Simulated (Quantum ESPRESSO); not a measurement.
A self-consistent single point of InCuS₂ (I-42d, 8 atoms in the cell) with Quantum ESPRESSO.

Computed with LDA (PZ), PSlibrary PAW (LDA) pseudopotentials (plane waves; Quantum ESPRESSO 7.5).

```
InCuS2
1.0
   -2.80160     2.80160     5.64653
    2.80160    -2.80160     5.64653
    2.80160     2.80160    -5.64653
In Cu S
2 2 4
Direct
  0.50000   0.50000   0.00000
  0.25000   0.75000   0.50000
  0.75000   0.25000   0.50000
  0.00000   0.00000   0.00000
  0.87500   0.90380   0.52880
  0.09620   0.62500   0.97120
  0.37500   0.34620   0.47120
  0.65380   0.12500   0.02880
```

Reference input (self-consistent single point, DFT, PBE, plane waves, PSlibrary PAW (PBE) pseudopotentials): ecutwfc = 50 Ry; ecutrho = 300 Ry; occupations = smearing; smearing = fd; degauss = 0.0036749 Ry; K_POINTS = automatic 4 4 4 0 0 0; conv_thr = 1e-10 Ry. This run's input differs from it in these lines:

```diff
@@ -12,4 +12,4 @@
   ntyp = 3
-  ecutwfc = 50
-  ecutrho = 300
+  ecutwfc = 55
+  ecutrho = 330
   occupations = 'smearing'
@@ -22,5 +22,5 @@
 ATOMIC_SPECIES
-In   114.8180  In.pbe-dn-kjpaw_psl.1.0.0.UPF
-Cu    63.5460  Cu.pbe-dn-kjpaw_psl.1.0.0.UPF
-S     32.0600  S.pbe-n-kjpaw_psl.1.0.0.UPF
+In   114.8180  In.pz-dn-kjpaw_psl.1.0.0.UPF
+Cu    63.5460  Cu.pz-dn-kjpaw_psl.1.0.0.UPF
+S     32.0600  S.pz-n-kjpaw_psl.1.0.0.UPF
 CELL_PARAMETERS {bohr}
```

The program printed (abridged):

```
     Self-consistent Calculation

     iteration #  1     ecut=    55.00 Ry     beta= 0.70

     Threshold (ethr) on eigenvalues was too large:
     Diagonalizing with lowered threshold

     total energy              =   -1472.04124673 Ry
     estimated scf accuracy    <       0.32686975 Ry

     iteration #  2     ecut=    55.00 Ry     beta= 0.70

     total energy              =   -1471.96209767 Ry
     estimated scf accuracy    <       0.89249194 Ry

     iteration #  3     ecut=    55.00 Ry     beta= 0.70

     total energy              =   -1472.14988505 Ry
     estimated scf accuracy    <       0.28263983 Ry

   [... 8 blocks of this kind left out ...]

     iteration # 12     ecut=    55.00 Ry     beta= 0.70

     total energy              =   -1472.18474931 Ry
     estimated scf accuracy    <          8.0E-10 Ry

     iteration # 13     ecut=    55.00 Ry     beta= 0.70
     End of self-consistent calculation

     the Fermi energy is     6.6451 ev

!    total energy              =   -1472.18474931 Ry
     estimated scf accuracy    <          4.8E-11 Ry
     smearing contrib. (-TS)   =      -0.00032429 Ry
     internal energy E=F+TS    =   -1472.18442502 Ry

     convergence has been achieved in  13 iterations

     Forces acting on atoms (cartesian axes, Ry/au):

     atom    1 type  1   force =    -0.00000000   -0.00000000   -0.00000000
     atom    2 type  1   force =     0.00000000    0.00000000    0.00000000
     atom    3 type  2   force =     0.00000000   -0.00000000   -0.00000000
     atom    4 type  2   force =    -0.00000000    0.00000000    0.00000000
     atom    5 type  3   force =     0.00524867    0.00000000    0.00000000
   [... lines left out ...]

     Total force =     0.010497     Total SCF correction =     0.000005

          total   stress  (Ry/bohr**3)                   (kbar)     P=      -66.54
  -0.00044896  -0.00000000  -0.00000000          -66.04       -0.00       -0.00
  -0.00000000  -0.00044896  -0.00000000           -0.00      -66.04       -0.00
  -0.00000000  -0.00000000  -0.00045917           -0.00       -0.00      -67.55

   JOB DONE.
```

The run converged in 13 iterations. Against the reference run the pressure goes from -1.43 to -6.65 GPa and the largest force goes from 0.058 to 0.135 eV/Å. The full log also holds: “c_bands:  1 eigenvalues not converged”.

The starting cell comes from a database of computed structures (which also holds hypothetical and non-ambient phases and stackings), without a prior relaxation at this level. Its lattice was rescaled by a random factor within 2.5 % of one. Spin polarisation is off. With a pressure of about -7 GPa the cell is away from its equilibrium volume at this level. The run gives no clean gap (levels at the Fermi energy touch, overlap or are partly filled at this smearing), which alone does not show that the compound is a metal.

Cost on one core of a shared machine: roughly 4 min.
